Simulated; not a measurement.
Rock-salt ZnO (high-pressure phase), treated with PBE0 (plane waves, PAW).

Settings: plane-wave cutoff 460 eV, 10×10×10 k mesh, Fermi–Dirac smearing 0.01 eV, scalar-relativistic PAW data made under PBE.

Pressure at four volumes; x = ln(V/9.741 Å³). One pressure is withheld.

```csv
V (Å³/atom),x,P (GPa)
9.263,-0.0503,10.92
9.741,0.0000,0.19
9.994,0.0256,-4.45
10.238,0.0498,?
```

Q: Pass a parabola P(x) through the three rows shown, estimate the bulk modulus and its pressure derivative near zero pressure, and predict the withheld pressure.

A: Slopes between the rows: (0.19 − (10.92))/(0.0000 − (-0.0503)) = -213.32 and (-4.45 − (0.19))/(0.0256 − (0.0000)) = -181.25 GPa. Their difference over the span 0.0759 is c = 32.07/0.0759 = 422.5 GPa, so P(x) = 10.92 + (-213.32)(x − (-0.0503)) + 422.5 (x − (-0.0503))(x − (0.0000)). At the middle row B = −dP/dx = −[-213.32 + 422.5 × 0.0503] = 192.1 GPa, and B′ = dB/dP = 2c/B = 4.4. At x = 0.0498 the parabola gives -8.33 GPa; the run gives -8.32 GPa. The Birch–Murnaghan fit to the energies at all volumes has B0 = 190 GPa and B′ = 4.4.

Note: the relaxation could not lower the start's symmetry, so the cell can be a saddle point above a distorted one.
